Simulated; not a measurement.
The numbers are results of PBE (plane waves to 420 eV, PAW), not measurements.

Planar average of the electrostatic potential across the slab, in eV from the Fermi level, for the (111) surface of germanium, Si in place of one of the 4 Ge atoms of the top layer, no caps on that face (bottom of the slab: built like the top, H on every dangling bond, free):

(z (Å), V (eV)): (3.86, 4.47); (4.16, 4.47); (4.45, 4.47); (4.75, 4.47); (5.05, 4.47); (5.34, 4.47); (5.64, 4.47); (5.94, 4.46); (6.23, 4.46); (6.53, 4.44); (6.83, 4.41); (7.12, 4.32); (7.42, 4.12); (7.72, 3.61); (8.02, 2.35); (8.31, 2.31); (8.61, 2.25); (8.91, 0.04); (9.20, -3.21); (9.50, -6.07); (9.80, -8.49); (10.09, -9.28); (10.39, -8.11); (10.69, -5.55); (10.98, -2.67); (11.28, 0.41); (11.58, 2.08); (11.88, 1.97); (12.17, 0.03); (12.47, -3.04); (12.77, -5.74); (13.06, -8.00); (13.36, -8.95); (13.66, -8.07); (13.95, -5.83); (14.25, -3.14); (14.55, -0.07); (14.84, 1.99); (15.14, 2.22); (15.44, 0.74); (15.73, -2.26); (16.03, -5.09); (16.33, -7.47); (16.62, -8.85); (16.92, -8.39); (17.22, -6.31); (17.52, -3.71); (17.81, -0.65); (18.11, 1.88); (18.41, 2.53); (18.70, 1.57); (19.00, -1.42); (19.30, -5.01); (19.59, -7.70); (19.89, -8.94); (20.19, -8.16); (20.48, -5.70); (20.78, -3.20); (21.08, -0.71); (21.38, 1.80); (21.67, 3.39); (21.97, 4.10); (22.27, 4.43); (22.56, 4.59); (22.86, 4.66); (23.16, 4.69); (23.45, 4.71); (23.75, 4.71); (24.05, 4.72); (24.34, 4.72); (24.64, 4.72); (24.94, 4.72)

Slab: 36 atoms, 12.4 Å thick at the start with the H of the bottom face (thin: gaps and levels are the slab's own); k 4x4x1, smearing 0.025 eV, dipole-corrected; 8 atoms held, the rest relaxed; symmetry of the start imposed; no spin (no spin-polarised run to compare, though such a face may carry moments), no spin-orbit, no U. The slab shows no gap over 0.04 eV on its mesh. It is one candidate, not shown to be the stable structure of the face. Near the atoms the curve is the smoothed potential of the PAW method, so the depth of its wells depends on the PAW potentials and isn't that of the true electrostatic potential; the vacuum levels don't suffer from this.

The vacuum level lies 4.72 eV above the Fermi level over the top face and 4.47 eV above it under the bottom face.
